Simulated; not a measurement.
Structures of equal composition on the (111)B surface of zinc-blende ZnS (S plane on top): 2x2 In adatom at H3; 2x2 In adatom at T4. The slabs share one bottom face, and each structure is named by its start. These are constructed structures in small cells; real faces may alloy, dewet or reconstruct in larger ones, and not all known structures of the face are among them. Slabs of about 13 Å with all that they carry, Fermi-Dirac smearing of 0.025 eV. Bottom of the slabs: H caps. Relaxed from the named starts with such symmetry as they have, on meshes of like density; energies extrapolated to zero smearing; no spin-orbit coupling, no U. Spin-polarised runs, if any, are marked in brackets, and their order is one that fits the cell; the others ran without spin. Where a second, spin-polarised start was run, the lower counts.

Host crystal: zinc-blende ZnS, with a band gap (PBE, scalar-relativistic without spin-orbit coupling).

These are PBE (plane waves to 420 eV, PAW) values and carry that method's errors.

Question: Order them by energy per 1x1 cell (lowest first) at the level PBE.

Answer: 2x2 In adatom at H3 (0.000 eV [spin, 1.0 μB a cell], gap 0.22 eV on the mesh), 2x2 In adatom at T4 (0.020 eV [spin, 1.0 μB a cell], gap 0.23 eV on the mesh)
